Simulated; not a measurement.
Start of a relaxation of (Rh,Ir) alloy cell IrRh7 (face-centred cubic start), prepared with a machine-learned potential:

```
CELL_PARAMETERS angstrom
      3.85270     3.85297     3.85270
      3.85270    -3.85297     3.85270
      3.85288    -3.85297    -3.85288
ATOMIC_POSITIONS crystal
  Rh 0.99867 0.74867 0.75000
  Rh 0.25133 0.00133 0.75000
  Rh 0.00159 0.49841 0.50317
  Rh 0.49867 0.24867 0.75000
  Rh 0.25172 0.75149 0.50023
  Rh 0.75133 0.50133 0.75000
  Rh 0.00429 0.24861 0.25000
  Ir 0.49886 0.00114 0.49771
  Rh 0.25139 0.49571 0.25000
  Rh 0.74851 0.24828 0.50023
  Rh 0.49861 0.75430 0.25000
  Rh 0.00149 0.00172 0.99977
  Ir 0.25114 0.24886 0.00229
  Rh 0.74571 0.00139 0.25000
  Rh 0.49828 0.49851 0.99977
  Rh 0.74841 0.75159 0.99683
```

All values below come from PBE (plane waves to 420 eV, PAW). Scalar-relativistic, without spin–orbit coupling. Its k-point mesh 6×6×6, Fermi–Dirac width 0.05 eV.

Held fixed: nothing of the cell; free forces relaxed under 0.03 eV/Å.

**Question.** What does it relax into, and how much energy is released?

**Answer.** The energy falls by 0.063 eV, and the end has space group Fmmm, which the start had and the run cannot lower.

```
CELL_PARAMETERS angstrom
      3.83446     3.83564     3.83446
      3.83446    -3.83564     3.83446
      3.83432    -3.83564    -3.83432
ATOMIC_POSITIONS crystal
  Rh 0.99943 0.74943 0.75000
  Rh 0.25057 0.00057 0.75000
  Rh 0.00052 0.49948 0.50104
  Rh 0.49943 0.24943 0.75000
  Rh 0.25064 0.75056 0.50008
  Rh 0.75057 0.50057 0.75000
  Rh 0.00138 0.24959 0.25000
  Ir 0.49965 0.00035 0.49930
  Rh 0.25041 0.49862 0.25000
  Rh 0.74944 0.24936 0.50008
  Rh 0.49959 0.75138 0.25000
  Rh 0.00056 0.00064 0.99992
  Ir 0.25035 0.24965 0.00070
  Rh 0.74862 0.00041 0.25000
  Rh 0.49936 0.49944 0.99992
  Rh 0.74948 0.75052 0.99896
```
